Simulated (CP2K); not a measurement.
## Several settings converged on Sn (Imma, 2 atoms in the cell)

```
CELL_PARAMETERS angstrom
      4.43169     0.00000     0.00000
     -3.28391     2.97587     0.00000
     -0.57389    -1.48793     4.13480
ATOMIC_POSITIONS crystal
  Sn 0.26568 0.76568 0.50000
  Sn 0.00000 0.00000 0.00000
```

Base method: PBE, GPW, DZVP-MOLOPT-SR-GTH basis, GTH-PBE potentials (GTH_POTENTIALS) (CP2K 2026.2).

Base settings: CUTOFF = 400 Ry; REL_CUTOFF = 50 Ry; SMEAR/METHOD = FERMI_DIRAC; ELECTRONIC_TEMPERATURE = 1160.45 K; KPOINTS/SCHEME = MONKHORST-PACK 4 4 4; GAMMA_CENTERED = T; XC_FUNCTIONAL = PBE; Sn/BASIS_SET = DZVP-MOLOPT-SR-GTH; Sn/POTENTIAL = GTH-PBE-q4; METHOD = GPW.

Core times come from one kind of shared machine, to one figure; runs under 30 s give none.

**The setting basis**

Level of the last step: DFT PBE, GPW, TZV2P-MOLOPT-PBE-GTH basis, GTH-PBE potentials (POTENTIAL_UZH).

Moved along: Sn/BASIS_SET, CUTOFF, ADDED_MOS, Sn/POTENTIAL.

The second cell is the first with its lattice scaled by 0.98.

The mesh stays at the base's, so the ladder's end is converged at best in this setting alone.

The sets are ordered by size and need not be nested. The first four go with the 4-electron potential at CUTOFF = 400 Ry, the last three (q14) with the 14-electron potential, which has the 4d shell in the valence, at 500 Ry. The jump between the two groups therefore isn't a pure basis error, and differences from the last step include the change of potential.

Only quantities that move along the ladder and can be compared are tabulated.

| basis (functions) | energy of the compressed cell less the first (meV/atom) | pressure (GPa) | largest difference of a force vector from the last step's (eV/Å) | core time / last (rough) |
|---|---|---|---|---|
| SZV-MOLOPT-SR-GTH (8) | 75.31 | 5.35 | 0.026 | – |
| DZVP-MOLOPT-SR-GTH (26) | 53.58 | 3.31 | 0.003 | 0.4 |
| TZVP-MOLOPT-SR-GTH (34) | 51.68 | 3.14 | 0.002 | 0.5 |
| TZV2P-MOLOPT-SR-GTH (44) | 51.23 | 3.10 | 0.003 | 0.6 |
| DZVP-MOLOPT-PBE-GTH-q14 (50) | 41.86 | 2.29 | 0.001 | 0.6 |
| TZVP-MOLOPT-PBE-GTH-q14 (68) | 39.35 | 2.06 | 0.000 | 0.7 |
| TZV2P-MOLOPT-PBE-GTH-q14 (82) | 39.43 | 2.07 | 0.000 | 1 |

Coarsest basis (functions) that holds the pressure within 0.5 GPa of the last step, with all finer ones: DZVP-MOLOPT-PBE-GTH-q14 (50); the step before is off by 1.0 GPa.

Coarsest basis (functions) that holds the forces within 0.01 eV/Å of the last step, with all finer ones: DZVP-MOLOPT-SR-GTH (26), at about 0.4 of the last step's time; the step before is off by 0.026 eV/Å.

Coarsest basis (functions) that holds the energy of the compressed cell less the first within 0.5 meV/atom of the last step, with all finer ones: TZVP-MOLOPT-PBE-GTH-q14 (68); the step before is off by 2.4 meV/atom.

Agreement between basis sets on one potential doesn't show the effect of the potential itself: TZVP-MOLOPT-SR-GTH (34) and TZV2P-MOLOPT-SR-GTH (44) differ by 0.45 meV/atom in the energy of the compressed cell less the first, yet lie about 12 meV/atom from the last step.

**The setting rel cutoff**

The second cell is the first with its lattice scaled by 0.98.

The mesh stays at the base's, so the ladder's end is converged at best in this setting alone.

Only quantities that move along the ladder and can be compared are tabulated.

| REL_CUTOFF | free energy less the last step's (meV/atom) | energy of the compressed cell less the first (meV/atom) | pressure (GPa) | largest difference of a force vector from the last step's (eV/Å) | core time / last (rough) |
|---|---|---|---|---|---|
| 10 Ry | -1.10 | 54.34 | 3.40 | 0.012 | – |
| 20 Ry | -0.01 | 53.58 | 3.31 | 0.000 | 0.5 |
| 30 Ry | -0.01 | 53.58 | 3.31 | 0.000 | 0.6 |
| 40 Ry | 0.00 | 53.58 | 3.31 | 0.000 | – |
| 50 Ry | 0.00 | 53.58 | 3.31 | 0.000 | 0.6 |
| 60 Ry | 0.00 | 53.58 | 3.31 | 0.000 | – |
| 80 Ry | 0.00 | 53.58 | 3.31 | 0.000 | 0.7 |
| 100 Ry | 0.00 | 53.58 | 3.31 | 0.000 | 1 |

Coarsest REL_CUTOFF that holds the pressure within 0.05 GPa of the last step, with all finer ones: 20 Ry; the step before is off by 0.09 GPa.

Coarsest REL_CUTOFF that holds the forces within 0.01 eV/Å of the last step, with all finer ones: 20 Ry; the step before is off by 0.012 eV/Å.

Coarsest REL_CUTOFF that holds the energy of the compressed cell less the first within 0.5 meV/atom of the last step, with all finer ones: 20 Ry; the step before is off by 0.76 meV/atom.

At 10 Ry the total is off by 1.10 meV/atom and the energy difference between the two cells still by 0.76 meV/atom: most of the error doesn't cancel between the cells.

On the base run: the starting cell has typed, rounded lattice constants, without a prior relaxation at this level. Its lattice was rescaled by up to half a per cent. One atom was moved a little off its site on purpose. Values carry the incompleteness of an atom-centred basis. In the base run, with a pressure of about 3 GPa the cell is away from its equilibrium volume at this level. Without a gap this mesh is coarse (it stands for a supercell whose shortest vector is 13 Å).
